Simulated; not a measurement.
The structure below was relaxed with plane-wave PAW DFT at the PBE level (unnamed code 420 eV), spin-orbit coupling left out, earlier PAW set.

Space group P6₃/mmc (No. 194); a = 4.613 Å, b = 4.613 Å, c = 5.409 Å, α = 90.00°, β = 90.00°, γ = 120.00°

| atom | site | symmetry | x | y | z |
|---|---|---|---|---|---|
| Cd | 2d | -6m2 | 0.6667 | 0.3333 | 0.2500 |
| W | 2c | -6m2 | 0.3333 | 0.6667 | 0.2500 |

**Question.** Write out a cell with all atoms.

**Answer.** 
```
CdW
1.0
    4.61322     0.00000     0.00000
   -2.30661     3.99517     0.00000
    0.00000     0.00000     5.40850
Cd W
2 2
Direct
  0.66667   0.33333   0.25000
  0.33333   0.66667   0.75000
  0.66667   0.33333   0.75000
  0.33333   0.66667   0.25000
```
This is the conventional cell.

Whether these cells are dynamically stable was not tested. All final runs are without spin polarisation. The cell was made from CdSe by this change: Se → W; the result is a hypothetical phase, not in the database extracts checked. CdW (to P6_3/mmc) changed shape or symmetry markedly on relaxing and may have left the parent's structure type.
